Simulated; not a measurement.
B (R-3m), PBEsol, rigid bands. Band gap 1.34 eV, N_c = 1.11e20 cm⁻³ and N_v = 7.59e18 cm⁻³ at 300 K, conductivity masses along y (a = (2.44, 1.41, 4.17) Å; b = (-2.44, 1.41, 4.17) Å; c = (0.00, -2.82, 4.17) Å) of 0.771 mₑ (electrons) and 0.201 mₑ (holes). Take k_BT = 0.02585 eV.

Q: What thermal injection velocity √(2k_BT/πm) limits a ballistic channel along the direction named?

A: 6.13e6 cm/s for electrons and 1.20e7 cm/s for holes, a ratio of √(m_h/m_e) = 0.511, for dilute carriers.

Q: What built-in voltage has an abrupt junction with N_A = 1e16 and N_D = 1e17 cm⁻³, all dopants ionised?

A: V_bi = E_g/e − (k_BT/e) ln(N_c N_v/(N_A N_D)) = 1.34 − 0.02585 × 13.64 = 0.99 V, for the computed gap.

Q: A film of it is 3 nm thick, with its normal along the direction named. Estimate the confinement energies in an infinite well.

A: ħ²π²/(2m t²) = 0.376 eV·nm²/(m/mₑ × t²) gives 54.2 meV for electrons and 208 meV for holes, so the gap would widen to about 1.60 eV. Finite barriers and nonparabolic bands lower this, and with several valleys or bands the heaviest mass along the normal sets the lowest level, not this average.

Rigid bands with the computed gap; masses take one relaxation time for all states. Spin-orbit coupling is left out.
